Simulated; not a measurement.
A self-consistent single point of Cu₂H₃ClO₃ (P1, 36 atoms in the cell) with the unnamed code.

Method: LDA (PW92), default PAW files made with PBE (plane waves; the unnamed code).

```
CELL_PARAMETERS angstrom
      6.12260     0.00000     0.00000
      0.00000     6.83460     0.00000
     -4.59461     0.00000     9.05610
ATOMIC_POSITIONS crystal
  Cu 0.49240 0.49469 0.49582
  Cu 0.49950 0.00845 0.00126
  Cu 0.99509 0.99949 0.00047
  Cu 0.00337 0.49645 0.49827
  Cu 0.50762 0.75646 0.26281
  Cu 0.49660 0.25450 0.25308
  Cu 0.50683 0.23656 0.74880
  Cu 0.50615 0.73889 0.75637
  Cl 0.80343 0.99663 0.69713
  Cl 0.19569 0.49461 0.80497
  Cl 0.18882 0.00042 0.30652
  Cl 0.80643 0.50382 0.19532
  O  0.74092 0.68770 0.46278
  O  0.26154 0.19775 0.04408
  O  0.25938 0.30323 0.53923
  O  0.73107 0.81188 0.95530
  O  0.64803 0.01172 0.22860
  O  0.35629 0.50602 0.26737
  O  0.34881 0.00202 0.76469
  O  0.64417 0.49046 0.72599
  O  0.72665 0.31574 0.45738
  O  0.26609 0.81856 0.03037
  O  0.26610 0.68916 0.53846
  O  0.71400 0.19117 0.95019
  H  0.75039 0.79482 0.52776
  H  0.24608 0.29483 0.97012
  H  0.26695 0.20029 0.47929
  H  0.74468 0.70634 0.03141
  H  0.75505 0.21352 0.52771
  H  0.24885 0.70084 0.97267
  H  0.24249 0.79342 0.46954
  H  0.76337 0.30233 0.03383
  H  0.81395 0.00282 0.22690
  H  0.20523 0.51190 0.27404
  H  0.20133 0.98525 0.78124
  H  0.79664 0.48724 0.72025
```

Reference input (self-consistent single point, DFT, LDA (PW92), plane waves, default PAW files made with PBE): basis.ecutwfc = 420 eV; kpoints.mp_grid.grid = 4 3 2; hamiltonian.xc = lda; hamiltonian.pseudopotentials = {kind: paw} (the program's default PAW files); scf.occupations.method = fermi_dirac; scf.occupations.width = 0.1 eV. This run's input differs from it in these lines:

Unnamed-code input:
```diff
@@ -43,3 +43,3 @@
 basis:
-  ecutwfc: 420.0
+  ecutwfc: 250.0
 kpoints:
```

Output, abridged:

```
SCF iter   1: F=—  HF=-63428.330209 eV  |F-HF|=—  |Δ(HF+E_count)|=         —  Δρ=5.94e-2  dr2=6.18e0  ethr=1.77e-3  ⟨swp⟩=5.0  Hψ=8409  notcnv=0  defer=231
all-band conjugate gradients solve this SCF's bands
preconditioner: auto → LDOS
SCF iter   2: F=—  HF=-63435.162427 eV  |F-HF|=—  |Δ(HF+E_count)|=    6.83e0  Δρ=1.42e-1  dr2=4.49e1  ethr=1.77e-3  ⟨swp⟩=3.0  Hψ=5632  notcnv=0  defer=367  recentre
   [... lines left out ...]
SCF iter  14: F=—  HF=-63423.581538 eV  |F-HF|=—  |Δ(HF+E_count)|=   3.33e-7  Δρ=2.66e-5  dr2=2.42e-6  ethr=1.95e-9  ⟨swp⟩=1.5  Hψ=2138  notcnv=0  defer=364
SCF iter  15: F=—  HF=-63423.581538 eV  |F-HF|=—  |Δ(HF+E_count)|=   8.14e-8  Δρ=1.53e-5  dr2=7.74e-7  ethr=9.18e-10  ⟨swp⟩=1.1  Hψ=2016  notcnv=0  defer=364
SCF iter  16: F=—  HF=-63423.581538 eV  |F-HF|=—  |Δ(HF+E_count)|=   2.01e-8  Δρ=7.40e-6  dr2=1.92e-7  ethr=2.93e-10  ⟨swp⟩=1.9  Hψ=2422  notcnv=0  defer=364
SCF iter  17: F=-63423.581538 eV  HF=-63423.581538 eV  |F-HF|=6.29e-8  |Δ(HF+E_count)|=   5.55e-9  Δρ=4.49e-6  dr2=6.98e-8  ethr=3.79e-11  ⟨swp⟩=10.1  Hψ=9658  notcnv=0
SCF 1 converged in 17 iterations: F = -63423.581538 eV  dr2 = 6.98e-8
Free energy (F): -63423.581538 eV
Internal energy: -63423.044764 eV  (E = F + TS)
E sigma→0 (E₀):  -63423.313151 eV
Entropy (-TS):   -0.536774 eV (-14.910 meV/atom)
Fermi energy:    5.060612 eV
--- Forces (eV/Å), atoms counted from 1 ---
  atom   1  Cu    -0.04635634     0.29332593     0.32814512
  atom   2  Cu    -0.10854262    -0.22266820    -0.09206520
  atom   3  Cu     0.24038157     0.24210490    -0.24652200
  atom   4  Cu    -0.29959113     0.22700738    -0.01534934
  atom   5  Cu     0.24548681     0.51885818    -0.89690893
   [... 27 lines left out ...]
  atom  33  H     -0.87020551     0.25124731     1.08014379
  atom  34  H     -1.49633401    -0.02326636    -1.02553078
  atom  35  H     -0.02602833     0.37120024    -1.11378242
  atom  36  H      1.31729976     0.06578086     1.02001694
--- Stress (GPa, compression-positive) ---
       -6.544235      -0.130642       1.157023
       -0.130642      -5.638262      -0.218416
        1.157022      -0.218416      -4.805795
  P = ⅓ Tr σ = -5.6628 GPa (-56.628 kbar)
  The stress holds the Pulay correction. Without it, at fixed plane waves, as pw.x and ABINIT print it: P = -102.9932 GPa
```

The run converged in 17 iterations. Against the reference run the free energy goes up by 1.23 eV/atom, the pressure goes from -3.89 to -5.66 GPa and the largest force goes from 2.895 to 2.658 eV/Å.

The starting cell comes from a database of published, mostly measured structures (it also holds non-ambient and calculated ones), without a prior relaxation at this level. Its atoms were displaced at random from the sites of space group no. 14. Spin polarisation is off, so a magnetic state, if there is one, cannot be reached. Forces in this geometry exceed 1 eV/Å. The unnamed code's pressure includes its estimate of the finite-basis (Pulay) stress. Without the estimate this run gives -102.99 GPa. The cutoff lies below the one recommended for these files. The run gives no clean gap (levels at the Fermi energy touch, overlap or are partly filled at this smearing), which alone does not show that the compound is a metal.

Cost on one core of a shared machine: roughly 60 s.
